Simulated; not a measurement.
Base system: BN in the zinc blende structure (space group F-43m, No. 216; a = 3.624 Å).

Method: PBE/PAW, without spin-orbit coupling, earlier PAW set.

For the base:

```
Quantity                                 Result
-------------------  --------------------------
Electron mass        0.30, 0.30, 0.91 mₑ (at X)
Smallest direct gap                     8.79 eV
```

Perturbation: an isotropic linear strain of −2.65 %; the atoms relax in the strained cell.

Task: What happens to the mean gap deformation potential ΔEg/Δln V (Eg being the indirect gap from Γ to X), electron mass, smallest direct gap and energy relative to the base?

Result: The mean gap deformation potential ΔEg/Δln V comes out as -1.0 eV; the electron mass (principal values) goes from 0.30, 0.30, 0.91 mₑ (at X) to 0.29, 0.29, 0.88 mₑ (at X); the smallest direct gap increases by 0.385 eV (8.79 eV → 9.17 eV); the energy rises by 47 meV/atom.

Masses are band curvatures over ±0.01 Å⁻¹ around the edge. Stability against distortions was not tested.
